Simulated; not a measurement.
Consider the formation energy of Li2AuH6 (Fm-3m) from the elements. Reaction: Au (fcc) + 2 Li (bcc) + 3 H2 (gas) → Li2AuH6 (Fm-3m). Negative: the products are lower in energy. The value is per atom of the solid.

Li2AuH6 (Fm-3m), 9 atoms in the cell; this is a structure built by hand that this text hasn't matched to a measured one, k-point mesh 10×10×10 on the run's own vectors.
```
AuLi2H6
1.0
    0.00000     3.33633     3.33633
    3.33633     0.00000     3.33633
    3.33633     3.33633     0.00000
Li Au H
2 1 6
Direct
  0.25000   0.25000   0.25000
  0.75000   0.75000   0.75000
  0.00000   0.00000   0.00000
  0.74190   0.25810   0.25810
  0.25810   0.74190   0.74190
  0.25810   0.74190   0.25810
  0.74190   0.25810   0.74190
  0.25810   0.25810   0.74190
  0.74190   0.74190   0.25810
```

Au (fcc, Fm-3m), 1 atom in the cell, k-point mesh 24×24×24 on the run's own vectors. Conventional cell: a = 4.1579 Å, b = 4.1579 Å, c = 4.1579 Å, α = 90.00°, β = 90.00°, γ = 90.00°.

Li (bcc, Im-3m), 1 atom in the cell, k-point mesh 24×24×24 on the run's own vectors. Conventional cell: a = b = c = 3.439 Å, α = β = γ = 90.00°.

An isolated H2 molecule (singlet) in a box of 11 × 11 × 13 Å.

All numbers come from an electronic-structure code, plane waves with PAW, the program's default PAW set, cutoff 420 eV, 500 eV for r2SCAN. The structures are at rest with PBE; other levels are single points on them, but for the rows marked own geometry. Neutral cells; Fermi-Dirac smearing of at most 0.10 eV in the solids, energies taken to zero width. The lattices are those relaxed with PBE, so at other levels the solids can be strained, which adds to the spread. A dispersion term (D3(BJ), or D4 for r2SCAN) was computed beside these levels and is taken off wherever the name lacks it. Static lattices, no vibrational contributions. The structures are the rest points that the relaxations reached, not proven lowest. The runs are scalar-relativistic, without spin-orbit coupling.

Levels: PBE, PBE+D3(BJ), LDA, r2SCAN, r2SCAN+D4, r2SCAN (own geometry).

Question: At which levels does the right-hand side lie lower?

Answer: too close to call: PBE (0.00), r2SCAN (-0.02), r2SCAN (own geometry) (-0.02); downhill: PBE+D3(BJ) (-0.04), LDA (-0.19), r2SCAN+D4 (-0.04) (values in eV/atom; within 0.02 eV/atom of zero counts as too close to call). The levels span 0.19 eV/atom, from LDA (-0.19) to PBE (0.00).
